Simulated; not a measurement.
```xyz
24
Lattice="4.3996 0.0000 0.0000 0.0000 4.3996 0.0000 0.0000 0.0000 35.4519" Properties=species:S:1:pos:R:3 pbc="T T T"
In     0.0000     0.0000     0.0544
P      2.1998     0.0000     1.4787
In     2.1998     2.1998     2.9002
P      0.0000     2.1998     4.3187
In     0.0000     0.0000     5.7369
P      2.1998     0.0000     7.1550
In     2.1998     2.1998     8.5729
P      0.0000     2.1998     9.9908
In     0.0000     0.0000    11.4089
P      2.1998     0.0000    12.8271
In     2.1998     2.1998    14.2456
P      0.0000     2.1998    15.6671
In     0.0000     0.0000    17.0914
As     2.1998     0.0000    18.6218
In     2.1998     2.1998    20.1537
As     0.0000     2.1998    21.6882
In     0.0000     0.0000    23.2239
As     2.1998     0.0000    24.7611
In     2.1998     2.1998    26.2989
As     0.0000     2.1998    27.8366
In     0.0000     0.0000    29.3739
As     2.1998     0.0000    30.9096
In     2.1998     2.1998    32.4441
As     0.0000     2.1998    33.9760
```

All values below come from PBE (plane waves to 420 eV, PAW). Spin–orbit coupling is left out; PBE gaps are too small against experiment. Its k-point mesh 7×7×1, Fermi–Dirac width 0.01 eV.

Problem. This cell holds two materials in layers. Name them, and give its PBE gap over the sampled k-points.

Solution. A (001) superlattice of 6 double layers of InP and 6 of InAs (both in the zinc blende type), in-plane lattice that of GaSb; the cell holds In12P6As6.
The strain of bulk InP held on this lattice, in plane and along the normal is +4.41 %, then -4.80 %, the strain of bulk InAs held on this lattice, in plane and along the normal is +0.57 %, then -0.71 % and the PBE gap of the superlattice over the mesh and listed points off it comes out as 0.11 eV. That is an upper bound, since the zone was not searched between these points. It is also no ordinary semiconductor gap: PBE inverts the bands, with the s-like level that should form the conduction edge lying below the valence top at Γ. Both strained bulks have practically no gap in PBE.
